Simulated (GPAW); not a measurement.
**σxx against uniaxial strain in rock-salt MgO (space group 225): C11 (GPAW, LDA)**

```
MgO
1.0
    0.00000     2.08206     2.08206
    2.05083     0.00000     2.08206
    2.05083     2.08206     0.00000
Mg O
1 1
Direct
  0.00000   0.00000   0.00000
  0.50000   0.50000   0.50000
```

Method: LDA (Perdew-Wang 92), GPAW PAW datasets LDA (gpaw-data 1.0.1) (plane waves; GPAW). Settings: mode = pw; ecut = 1040 eV; xc = LDA; kpts = 16 16 16; mesh shift (steps) = 0 0 0; occupations.name = fermi-dirac; occupations.width = 0.01 eV; nbands = -4; convergence.density = 1e-06 e/electron; convergence.energy = 1e-06 eV/electron; convergence.bands = -2; symmetry.symmorphic = false; symmetry.tolerance = 0.0005; maxiter = 120. The cell above is the first row's. The rows stretch one cube axis (x) by the strain ε and hold the other two. Stress is positive in tension. In all rows fractional positions and the k mesh are held.

| ε (%) | σxx (GPa) |
|---|---|
| -1.5 | ? |
| -1.0 | -3.43 |
| -0.5 | -1.65 |
| 0.0 | 0.03 |
| 0.5 | 1.60 |
| 1.0 | 3.08 |
| 1.5 | 4.47 |
| 2.0 | 5.77 |

Taking a parabola for σxx over the 7 complete rows: Least squares gives σxx = 0.022 + 3.2555·ε - 0.1919·ε². Residuals (row less fit): -0.005, 0.004, 0.008, -0.002, -0.006, -0.003, 0.005; standard error 0.006 (degrees of freedom: 4). The slope at ε = 0, 3.2555 GPa per cent, gives C11 ≈ 100 × 3.2555 = 326 GPa, for the static lattice.

Question: Estimate the missing σxx (ε = -1.5); what did the run itself give?

Answer: σxx = 0.022 + 3.2555 × (-1.5) - 0.1919 × (-1.5)² = -5.293 GPa. The calculation gives -5.32 GPa, 0.027 GPa below the prediction (0.2 % of the range of σxx in the table). The row lies outside the fitted rows, so this is an extrapolation. From the scatter of the fitted rows alone, a prediction at this place has a standard error of 0.012 GPa, so the miss is 2.3 times that.

Carrying the step between the two nearest rows on in a straight line would have given -5.21, off by 0.11; series whose last step already gives the withheld value aren't shown. The reference cell has the volume at which an earlier scan in this program and functional put its minimum by a fit. The runs keep the symmetry of the cell, so they don't test it for distortions. The unstrained cell stands at a pressure of -0.03 GPa, and the constants belong to that pressure. By symmetry this strain leaves no force on the atoms; the largest in the rows is 0.000 eV/Å. Cutoffs and mesh are single choices, not tested for convergence of this quantity. Series with a scatter that would blur these digits, or in which a gap closes, are not shown. Strain series were run only where this level's volume lies within 10 % of a first guess from the measured size.
